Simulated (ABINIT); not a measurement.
A self-consistent single point of TiB₂ (P1, 3 atoms in the cell) with ABINIT

Method: PBE, PAW (JTH v2.0 PBE PAW) (plane waves; ABINIT).

This input was run:

```
# TiB2, JTH v2.0 PBE PAW
pp_dirpath "./"
pseudos "Ti.GGA_PBE-JTH.xml, B.GGA_PBE-JTH.xml"
acell 3*1.0
rprim
         5.7181789723    0.0000000000    0.0000000000
        -2.8590894861    4.9520877808    0.0000000000
         0.0000000000    0.0000000000    6.1014910194
natom 3
ntypat 2
znucl 22 5
typat 1 2 2
xred
         0.0076600000    0.0019010000    0.0002530000
         0.3262450000    0.6633750000    0.5032310000
         0.6660940000    0.3347240000    0.4965160000
ecut 816 eV
pawecutdg 1633 eV
pawovlp -1
pawxcdev 0
ixc 11
occopt 3
tsmear 0.05 eV
nband 14
kptopt 1
ngkpt 8 8 7
nshiftk 1
shiftk 0 0 0
nstep 80
tolvrs 1.0e-11
prtwf 0
prtden 0
enunit 1
```

Output, abridged:

```
 Symmetries : space group P1 (#  1); Bravais aP (primitive triclinic)

 -outvars: echo values of preprocessed input variables --------
            acell      1.0000000000E+00  1.0000000000E+00  1.0000000000E+00 Bohr
             ecut      2.99874495E+01 Hartree
           enunit           1
              ixc          11
         kptrlatt        8    0    0      0    8    0      0    0    7
          kptrlen      4.27104371E+01
            natom           3
            nband          14
            ngfft          30      30      32
          ngfftdg          40      40      45
             nkpt         226
            nstep          80
             nsym           1
           ntypat           2
           occopt           3
        pawecutdg      6.00116484E+01 Hartree
          pawovlp     -1.0000000000E+00
         pawxcdev           0
            rprim      5.7181789723E+00  0.0000000000E+00  0.0000000000E+00
                      -2.8590894861E+00  4.9520877808E+00  0.0000000000E+00
                       0.0000000000E+00  0.0000000000E+00  6.1014910194E+00
          spgroup           1
           tolvrs      1.00000000E-11
           tsmear      1.83746627E-03 Hartree
            typat      1  2  2
           useylm           1
             xred      7.6600000000E-03  1.9010000000E-03  2.5300000000E-04
                       3.2624500000E-01  6.6337500000E-01  5.0323100000E-01
                       6.6609400000E-01  3.3472400000E-01  4.9651600000E-01
            znucl       22.00000    5.00000

== DATASET  1 ==================================================================

 Exchange-correlation functional for the present dataset will be:
  GGA: Perdew-Burke-Ernzerhof functional - ixc=11
 Citation for XC functional:
  J.P.Perdew, K.Burke, M.Ernzerhof, PRL 77, 3865 (1996)

 Real(R)+Recip(G) space primitive vectors, cartesian coordinates (Bohr,Bohr^-1):
 R(1)=  5.7181790  0.0000000  0.0000000  G(1)=  0.1748809  0.1009675  0.0000000
 R(2)= -2.8590895  4.9520878  0.0000000  G(2)=  0.0000000  0.2019350  0.0000000
 R(3)=  0.0000000  0.0000000  6.1014910  G(3)=  0.0000000  0.0000000  0.1638944
 Unit cell volume ucvol=  1.7277546E+02 bohr^3
 Angles (23,13,12)=  9.00000000E+01  9.00000000E+01  1.20000002E+02 degrees

 Coarse grid specifications (used for wave-functions):

 getcut: wavevector=  0.0000  0.0000  0.0000  ngfft=  30  30  32
         ecut(hartree)=     29.987   => boxcut(ratio)=   2.12755

 Fine grid specifications (used for densities):

 getcut: wavevector=  0.0000  0.0000  0.0000  ngfft=  40  40  45
         ecut(hartree)=     60.012   => boxcut(ratio)=   2.00595

   6.09945348E+02                                ecore*ucvol(ha*bohr**3)

_setup2: Arith. and geom. avg. npw (full set) are    1355.109    1355.087

--- !BeginCycle
solver: {iscf: 17, nstep: 80, nline: 4, wfoptalg: 10, }
tolerances: {tolvrs: 1.00E-11, }
...

     iter   Etot(hartree)      deltaE(h)  residm     nres2
 ETOT  1  -62.240046770294    -6.224E+01 1.003E+01 2.080E+01
 ETOT  2  -64.509946230409    -2.270E+00 4.620E-01 9.492E+00
 ETOT  3  -64.489088155687     2.086E-02 2.175E-01 1.739E+00
 ETOT  4  -64.490329285308    -1.241E-03 1.137E-01 9.052E-02
 ETOT  5  -64.490868577687    -5.393E-04 9.872E-02 6.084E-02
 ETOT  6  -64.490741073114     1.275E-04 1.963E-02 6.606E-03
   [... 2 lines left out ...]
 ETOT  9  -64.490746401311     2.228E-08 4.021E-03 1.217E-07
 ETOT 10  -64.490746403454    -2.143E-09 2.828E-03 1.251E-08
 ETOT 11  -64.490746403482    -2.801E-11 5.316E-04 1.412E-09
 ETOT 12  -64.490746403479     2.331E-12 6.912E-04 5.721E-11
 ETOT 13  -64.490746403480    -2.558E-13 2.547E-04 3.836E-12

 At SCF step   13       nres2   =  3.84E-12 < tolvrs=  1.00E-11 =>converged.

 Cartesian components of stress tensor (hartree/bohr^3)
  sigma(1 1)= -7.80767781E-05  sigma(3 2)= -6.62028374E-08
  sigma(2 2)= -5.85391796E-05  sigma(3 1)= -2.97637536E-07
  sigma(3 3)=  1.33441696E-05  sigma(2 1)= -1.02870523E-05

 ----iterations are completed or convergence reached----

 reduced coordinates (array xred) for    3 atoms
       0.007660000000      0.001901000000      0.000253000000
       0.326245000000      0.663375000000      0.503231000000
       0.666094000000      0.334724000000      0.496516000000
 cartesian forces (eV/Angstrom) at end:
    1     -0.43519349443192    -0.10503129855645    -0.01734398482116
    2      0.42895554821240     0.24898872718299    -0.12712795593861
    3      0.00623794621951    -0.14395742862655     0.14447194075977
 frms,max,avg= 2.3676531E-01 4.3519349E-01   1.994E-04  4.913E-05 -2.342E-05 e/A
 length scales=  1.000000000000  1.000000000000  1.000000000000 bohr
              =  0.529177208590  0.529177208590  0.529177208590 angstroms
 Fermi (or HOMO) energy (eV) =  10.09067   Average Vxc (eV)= -12.42991
 Eigenvalues (   eV  ) for nkpt= 226  k points:
 kpt#   1, nband= 14, wtk=  0.00223, kpt=  0.0000  0.0000  0.0000 (reduced coord)
 -46.90232  -23.26516  -22.94291  -22.93734   -3.51091    7.34962    7.49230    7.67594
   7.89178   11.91415   11.93609   13.60511   13.73578   15.66409
 prteigrs : prtvol=0 or 1, do not print more k-points.

--- !EnergyTerms
comment             : Components of total free energy in Hartree
kinetic             :  1.14221369032288E+01
hartree             :  1.14952507756835E+01
xc                  : -5.62446327161668E+00
Ewald energy        : -5.13411413903633E+01
psp_core            :  3.53027769159076E+00
local_psp           : -3.41849961239986E+01
spherical_terms     :  2.12215352577138E-01
internal            : -6.44907200628983E+01
'-kT*entropy'       : -2.65575915841112E-05
total_energy        : -6.44907466204899E+01
total_energy_eV     : -1.75488246170815E+03
...

-Cartesian components of stress tensor (GPa)         [Pressure=  1.2089E+00 GPa]
- sigma(1 1)= -2.29709773E+00  sigma(3 2)= -1.94775439E-03
- sigma(2 2)= -1.72228183E+00  sigma(3 1)= -8.75679717E-03
- sigma(3 3)=  3.92598958E-01  sigma(2 1)= -3.02655478E-01

 Calculation completed.
```

The run converged in 13 iterations.

The starting cell comes from a database of computed structures (which also holds hypothetical and non-ambient phases and stackings), without a prior relaxation at this level. Its atoms were displaced at random from the sites of space group no. 191. Spin polarisation is off.

Cost on one core of a shared machine: roughly 4 min.
